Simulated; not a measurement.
```
CELL_PARAMETERS angstrom
      3.61826     3.59608    -0.09538
     -3.46102     3.43867     0.03065
     -0.18487    -0.09492    10.10303
ATOMIC_POSITIONS crystal
  Si 0.51140 0.01481 0.26199
  Hf 0.50465 0.98728 0.74394
  Hf 0.00198 0.49920 0.25745
  Hf 0.96407 0.47902 0.72757
  Hf 0.00079 0.98302 0.01354
  Si 0.05242 0.02876 0.52314
  Hf 0.50969 0.47733 0.98959
  Si 0.44607 0.53347 0.46850
  O  0.25037 0.85717 0.18998
  O  0.16159 0.82125 0.66283
  O  0.69718 0.18032 0.15171
  O  0.81250 0.14370 0.62765
  O  0.16804 0.72954 0.43418
  O  0.31786 0.82989 0.92505
  O  0.92075 0.19555 0.38988
  O  0.77010 0.23582 0.88622
  O  0.18252 0.34287 0.08676
  O  0.29176 0.26480 0.56818
  O  0.78565 0.68612 0.10355
  O  0.63254 0.64227 0.59705
  O  0.40368 0.30166 0.33801
  O  0.29234 0.32115 0.82056
  O  0.64111 0.75023 0.35164
  O  0.77652 0.73740 0.84872
```

Values marked by level come from PBE (plane waves to 420 eV, PAW); HSE06 (plane waves to 420 eV, PAW). Geometries and values that name no level are of the first. Scalar-relativistic, without spin–orbit coupling; PBE gaps are too small against experiment. Its k-point mesh 5×5×2, Fermi–Dirac width 0.01 eV. HSE06 ran on meshes of its own (3×3×2); its edges and gaps are taken over the mesh and over extra points off it, mostly where PBE has its edges.

**Question.** Give the composition and order of this alloy cell, and its volume, bond lengths and gap.

**Answer.** A 24-atom cell of (Hf,Si)O2 started in the tetragonal zirconia type structure, site fractions Hf 0.625, Si 0.375, short-range order +0.11 among the nearest mixed sites of the first mixed sublattice (0 is random, a negative value favours unlike neighbours), space group P1 at the end, its cell sheared by up to 6° against the end member's.
volume per atom: 10.47 Å³
Hf–O bonds (within 1.22 times the sum of covalent radii): 2.200 Å on average, from 2.029 to 2.599 (37)
O–Si bonds (within 1.22 times the sum of covalent radii): 1.746 Å on average, from 1.671 to 1.884 (14)
PBE gap over the mesh and listed points off it: 3.97 eV
HSE06 gap (3×3×2 mesh): 5.69 eV
